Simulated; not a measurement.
The parent structure is KTaO3 in the cubic perovskite structure (space group Pm-3m, No. 221; a = 3.990 Å). Axes: x, y, z lie along the cube axes.

Structures relaxed with plane-wave PAW DFT at the r2SCAN level (unnamed code 500 eV), scalar-relativistic without spin-orbit coupling.

Base:

Simulated powder pattern, Cu Kα1, λ = 1.54056 Å (kinematic, ideal powder, no thermal factors, no anomalous dispersion; the 8 strongest lines at most, above 2 %, up to 2θ = 90°):

```csv
2θ (°),I/Imax (%),hkl
22.26,69,(100)
31.69,100,(110)
45.42,32,(200)
51.15,32,(210)
56.44,40,(211)
66.19,19,(220)
70.78,16,(221)
75.25,18,(310)
```

Perturbation: biaxial strain +3.15 %, plane normal [001], relaxed out of plane (Cartesian); in-plane vectors clamped, the third vector free, the atoms kept on their centrosymmetric sites by symmetry.

Q: Predict the new powder pattern.

A: 
Simulated powder pattern, Cu Kα1, λ = 1.54056 Å (kinematic, ideal powder, no thermal factors, no anomalous dispersion; the 8 strongest lines at most, above 2 %, up to 2θ = 90°):

```tsv
2θ (°)	d (Å)	I/Imax (%)	hkl
21.57	4.116	72	(100)
22.50	3.949	33	(001)
30.69	2.910	53	(110)
31.37	2.849	100	(101)
43.96	2.058	34	(200)
55.00	1.668	42	(211)
56.26	1.634	20	(112)
65.46	1.425	19	(202)
```

The indices refer to the base's conventional cell; one index is shown for lines that coincide. The space group is now P4/mmm (No. 123).

No phonon test of stability was made, and no polar distortion was tried, though tensile strain can favour one in KTaO3.
